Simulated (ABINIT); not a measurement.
**Several settings converged on a (001) slab of Re (cut from a parent of space group no. 194; 4 atoms in the cell)**

```
CELL_PARAMETERS angstrom
      2.74620     0.00000     0.00000
     -1.37310     2.37828     0.00000
      0.00000     0.00000    20.65661
ATOMIC_POSITIONS crystal
  Re 0.66667 0.33333 0.44629
  Re 0.33333 0.66667 0.33887
  Re 0.66667 0.33333 0.66112
  Re 0.33333 0.66667 0.55371
```

Base method: PBE, PAW (JTH v2.0 PBE PAW) (plane waves; ABINIT 10.0.3).

Base settings: pseudos = [Re.GGA_PBE-JTH.xml]; ecut = 20 Ha; pawecutdg = 40 Ha; pawxcdev = 0; ixc = 11; occopt = 7; tsmear = 0.1 eV; ngkpt = 6 6 1; nshiftk = 1; shiftk = 0 0 0.

The count of work is k-points × plane waves × bands × iterations; it is no time. 

**The vacuum**

The mesh stays at the base's, so the ladder's end is converged at best in this setting alone.

Only quantities that move along the ladder and can be compared are tabulated.

```csv
vacuum between outermost atoms (Å),free energy less the last step's (meV/atom),largest difference of a force vector from the last step's (eV/Å),count of work / last
3.0,-321.04,1.711,0.11
5.0,-11.54,0.072,0.17
7.0,0.42,0.009,0.21
10.0,0.16,0.001,0.30
14.0,0.14,0.001,0.41
20.0,0.09,0.001,0.63
30.0,0.00,0.000,1.0
```

Smallest vacuum between outermost atoms (Å) that holds the free energy within 5 meV/atom of the last step, with all finer ones: 7.0, at 0.21 of the last step's count of work; the step before is off by 12 meV/atom.

Smallest vacuum between outermost atoms (Å) that holds the forces within 0.02 eV/Å of the last step, with all finer ones: 7.0, at 0.21 of the last step's count of work; the step before is off by 0.072 eV/Å.

**The k-point mesh**

Only quantities that move along the ladder and can be compared are tabulated.

| ngkpt | free energy less the last step's (meV/atom) | largest difference of a force vector from the last step's (eV/Å) | count of work / last |
|---|---|---|---|
| 3 3 1 | 246.32 | 0.435 | 0.082 |
| 5 5 1 | 33.42 | 0.112 | 0.14 |
| 6 6 1 | 19.47 | 0.299 | 0.17 |
| 9 9 1 | 1.02 | 0.096 | 0.30 |
| 12 12 1 | -0.65 | 0.060 | 0.47 |
| 16 16 1 | -1.32 | 0.020 | 0.75 |
| 19 19 1 | 0.00 | 0.000 | 1.0 |

Coarsest ngkpt that holds the forces within 0.01 eV/Å: not settled: the last two steps still differ by 0.020 eV/Å, over half the tolerance, so the ladder does not show it.

Coarsest ngkpt that holds the free energy within 5 meV/atom of the last step, with all finer ones: 9 9 1, at 0.30 of the last step's count of work; the step before is off by 19 meV/atom.

**The plane-wave cutoff**

Moved along: pawecutdg.

The mesh stays at the base's, so the ladder's end is converged at best in this setting alone.

Only quantities that move along the ladder and can be compared are tabulated.

```csv
ecut,free energy less the last step's (meV/atom),largest difference of a force vector from the last step's (eV/Å),count of work / last
10 Ha,537.45,0.154,0.12
12 Ha,339.16,0.015,0.16
14 Ha,190.79,0.001,0.20
17 Ha,72.97,0.006,0.27
20 Ha,32.12,0.009,0.34
24 Ha,13.97,0.004,0.44
40 Ha,0.00,0.000,1.0
```

Coarsest ecut that holds the free energy within 5 meV/atom: not settled: the last two steps still differ by 14 meV/atom, over half the tolerance, so the ladder does not show it.

Coarsest ecut that holds the forces within 0.02 eV/Å of the last step, with all finer ones: 12 Ha, at 0.16 of the last step's count of work; the step before is off by 0.15 eV/Å.

On the base run: the starting cell has typed, rounded lattice constants, without a prior relaxation at this level. The slab is cut from that crystal, and its faces are unrelaxed. Its lattice was rescaled by up to half a per cent. Spin polarisation is off. In the base run, forces exceed 1 eV/Å. Without a gap this mesh is coarse (it stands for a supercell whose shortest in-plane vector is 16 Å).

Left out of this page: 1 run of the series outside the window shown, repeating another row's setting, or not comparable.
